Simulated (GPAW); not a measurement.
```yaml
crystal:
  lattice:
    - [1.58000, -2.73664, 0.00000]
    - [1.58000, 2.73664, 0.00000]
    - [0.00000, 0.00000, 12.30000]
  atoms:
    - { symbol: Mo, position: [0.34278, 0.69003, 0.25370] }
    - { symbol: Mo, position: [0.68232, 0.34802, 0.75017] }
    - { symbol: S, position: [0.32003, 0.66854, 0.87488] }
    - { symbol: S, position: [0.66878, 0.31721, 0.37656] }
    - { symbol: S, position: [0.66217, 0.33168, 0.12156] }
    - { symbol: S, position: [0.32392, 0.64451, 0.62313] }
```

Method of the run: PBE+U, GPAW PAW datasets PBE (gpaw-data 1.0.1) (plane waves; GPAW).

The set-up and first iterations of a GPAW log for MoS₂ (P1, 6 atoms in the cell):

```
Input parameters:
  convergence: {bands: -6,
                density: 1e-05}
  kpts: [5 5 1]
  maxiter: 100
  mode: {ecut: 600,
         name: pw}
  nbands: -8
  occupations: {name: fermi-dirac,
                width: 0.01}
  setups: {Mo: :d,7.0}
  symmetry: {symmorphic: False,
             tolerance: 0.0005}
  xc: PBE

species:
  Mo:
    name: Molybdenum
    Z: 42.0
    valence: 14
    core: 28
    charge: 0.0
    Hubbard: {U: 7.0,  # eV
              l: 2,
              scale: True}
    file: Mo.PBE.gz

    # Using partial waves for Mo as LCAO basis

  S:
    name: Sulfur
    Z: 16.0
    valence: 6
    core: 10
    charge: 0.0
    file: S.PBE.gz

    # Using partial waves for S as LCAO basis

Reference energy: -263698.624853  # eV

Spin-paired calculation

Convergence criteria:
 Maximum [total energy] change in last 3 cyles: 0.0005 eV / valence electron
 Maximum integral of absolute [dens]ity change: 1e-05 electrons / valence electron
   [... lines left out ...]
  Backend: pulay
  Linear mixing parameter: 0.05
  old densities: 5
  Damping of long wavelength oscillations: 50

Hamiltonian:
  XC and Coulomb potentials evaluated on a 36*36*140 grid
  External potential:
    NoExternalPotential

XC parameters: PBE with 2 nearest neighbor stencil

Number of atoms: 6
Number of atomic orbitals: 42
Number of bands in calculation: 34
Number of valence electrons: 52
Bands to converge: 28

Density initialized from atomic densities
  34 bands from LCAO basis set

Atomic positions and initial magnetic moments

Positions:
   0 Mo     1.631841    0.950323    3.120559    ( 0.0000,  0.0000,  0.0000)
   1 Mo     1.627929   -0.914861    9.227079    ( 0.0000,  0.0000,  0.0000)
   2 S      1.561952    0.953755   10.760999    ( 0.0000,  0.0000,  0.0000)
   3 S      1.557864   -0.962115    4.631676    ( 0.0000,  0.0000,  0.0000)
   4 S      1.570286   -0.904432    1.495163    ( 0.0000,  0.0000,  0.0000)
   5 S      1.530126    0.877328    7.664524    ( 0.0000,  0.0000,  0.0000)

Unit cell:
           periodic     x           y           z      points  spacing
  1. axis:    yes    1.580000   -2.736640    0.000000    18     0.1520
  2. axis:    yes    1.580000    2.736640    0.000000    18     0.1520
  3. axis:    yes    0.000000    0.000000   12.300000    70     0.1757

  Lengths:   3.160000   3.160000  12.300000
  Angles:   90.000000  90.000000 119.999995

Effective grid spacing dv^(1/3) = 0.1674
     iter     time        total  log10-change:
                         energy   eigst   dens
iter:   1 --:--:--   -29.347972   +0.54
iter:   2 --:--:--   -28.643548   -0.40  -1.12
iter:   3 --:--:--   -27.052399   -0.86  -1.17
iter:   4 --:--:--   -26.690973   -1.37  -1.31
iter:   5 --:--:--   -26.643777   -1.08  -1.41
iter:   6 --:--:--   -26.918871   -1.27  -1.68
iter:   7 --:--:--   -26.509319   -1.51  -1.64
iter:   8 --:--:--   -26.527369   -2.65  -1.92
iter:   9 --:--:--   -26.526190c  -2.80  -2.31
iter:  10 --:--:--   -26.528683c  -3.60  -2.51
iter:  11 --:--:--   -26.534829c  -4.03  -2.55
iter:  12 --:--:--   -26.541851c  -4.18  -2.59
iter:  13 --:--:--   -26.551094c  -4.11  -2.62
iter:  14 --:--:--   -26.557539c  -4.32  -2.65
iter:  15 --:--:--   -26.580627   -3.53  -2.66
iter:  16 --:--:--   -26.592477   -3.65  -2.69
iter:  17 --:--:--   -26.604640c  -3.73  -2.71
iter:  18 --:--:--   -26.621621   -3.58  -2.72
iter:  19 --:--:--   -26.652094   -3.11  -2.73
iter:  20 --:--:--   -26.653541   -3.90  -2.75
iter:  21 --:--:--   -26.648370c  -4.89  -2.75
iter:  22 --:--:--   -26.652495c  -4.93  -2.75
iter:  23 --:--:--   -26.649397c  -5.44  -2.75
iter:  24 --:--:--   -26.665236c  -3.92  -2.75
iter:  25 --:--:--   -26.660621c  -5.29  -2.75
```

Q: How does the run end?

A: The run ended unconverged after 100 iterations. It gives no final result for the task that was set. The log goes on:

```
   [... 13 lines left out ...]
iter:  39 --:--:--   -26.655573c  -4.37  -2.75
iter:  40 --:--:--   -26.643470c  -3.97  -2.75
iter:  41 --:--:--   -26.647378c  -5.10  -2.76
   [... lines left out ...]
iter:  99 --:--:--   -26.688632c  -4.83  -3.04
iter: 100 --:--:--   -26.688655c  -5.73  -3.05

Did not converge!

Here are some tips:

1) Make sure the geometry and spin-state is physically sound.
2) Use less aggressive density mixing.
3) Solve the eigenvalue problem more accurately at each scf-step.
4) Use a smoother distribution function for the occupation numbers.
5) Try adding more empty states.
6) Use enough k-points.
7) Don't let your structure optimization algorithm take too large steps.
8) Solve the Poisson equation more accurately.
9) Better initial guess for the wave functions.

See details here:

    https://gpaw.readthedocs.io/documentation/convergence.html
Traceback (most recent call last):
   [... frames left out ...]
gpaw.KohnShamConvergenceError: Did not converge!  See text output for help.
```

The starting cell has typed, rounded lattice constants, without a prior relaxation at this level. Its atoms were displaced at random from the sites of space group no. 194. Spin polarisation is off. The U value is a test value, and with U on an open shell several self-consistent states can exist.

The run was DFT PBE+U, plane waves, GPAW PAW datasets PBE (gpaw-data 1.0.1). Main settings of its input:

| key | value |
|---|---|
| mode | pw |
| ecut | 600 eV |
| xc | PBE |
| setups | {Mo: :d,7.0} |
| kpts | 5 5 1 |
| mesh shift (steps) | 0 0 0 |
| occupations.name | fermi-dirac |
| occupations.width | 0.01 eV |
| nbands | -8 |
| convergence.density | 1e-05 e/electron |
| convergence.bands | -6 |
| symmetry.symmorphic | false |
